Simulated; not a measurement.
Subject: the energy of the reaction as written. Reaction: 2 B (R-3m) + 6 C (graphite) → cell A. Negative: the products are lower in energy.

Cell A: a sheet of composition B2C6, 8 atoms, hexagonal cell of 5.16 Å (23.1 Å²), symmetry P6/mmm within 0.02 Å, 0.0 Å thick under 16 Å of vacuum, in-plane vectors relaxed; planes from bottom to top: B2C6, all atoms in one plane; a model cell; spin state with PBE: run without spin, k-point mesh 12×12×1.
```yaml
crystal:
  lattice:
    - [5.16491, 0.00000, 0.00000]
    - [-2.58246, 4.47295, 0.00000]
    - [0.00000, 0.00000, 16.00000]
  atoms:
    - { symbol: C, position: [0.15873, 0.31746, 0.50000] }
    - { symbol: C, position: [0.31746, 0.15873, 0.50000] }
    - { symbol: C, position: [0.15873, 0.84127, 0.50000] }
    - { symbol: B, position: [0.33333, 0.66667, 0.50000] }
    - { symbol: B, position: [0.66667, 0.33333, 0.50000] }
    - { symbol: C, position: [0.84127, 0.15873, 0.50000] }
    - { symbol: C, position: [0.68254, 0.84127, 0.50000] }
    - { symbol: C, position: [0.84127, 0.68254, 0.50000] }
```

Reference: B (R-3m), 12 atoms in the cell, k-point mesh 8×8×8 on the run's own vectors. Conventional cell: a = 4.861 Å, b = 4.861 Å, c = 12.461 Å, α = 90.00°, β = 90.00°, γ = 120.00°.

Reference: C (graphite, P6₃/mmc), 4 atoms in the cell, k-point mesh 18×18×6 on the run's own vectors. Conventional cell: a = b = 2.4650 Å, c = 6.7411 Å, α = β = 90.00°, γ = 120.00°.

Computed with an electronic-structure code (plane waves, PAW), its PAW set soft_1, cutoff 500 eV. The structures are at rest with PBE+D3(BJ); other levels are single points on them. Neutral cells; Fermi-Dirac smearing of at most 0.05 eV in the solids, energies taken to zero width. The lattices are those relaxed with PBE+D3(BJ), so with r2SCAN the solids can be strained, equally with and without D4. A dispersion term (D3(BJ), or D4 for r2SCAN) was computed beside these levels and is taken off wherever the name lacks it. Space groups of crystals are read within 0.01 Å. Nuclei at rest; no vibrational terms. Cells are local rest points, mostly with their start's symmetry. Cell A has symmetry P6/mmm within 0.02 Å and got no random move, so less symmetric positions, which may lie lower, weren't tried.

Question: Predict the value from r2SCAN+D4.

Answer: 1.91 eV, for 2 B (R-3m) + 6 C (graphite) → cell A.

Question: What do the other levels give, and how wide is the spread?

Answer: 
| Functional | value (eV) | less r2SCAN+D4 |
|---|---|---|
| r2SCAN | 1.54 | -0.37 |

The levels shown span 0.37 eV, from r2SCAN (1.54) to r2SCAN+D4 (1.91). This is the D4 term alone, since both use the same structures.

The program is a quantum-chemistry and plane-wave code.
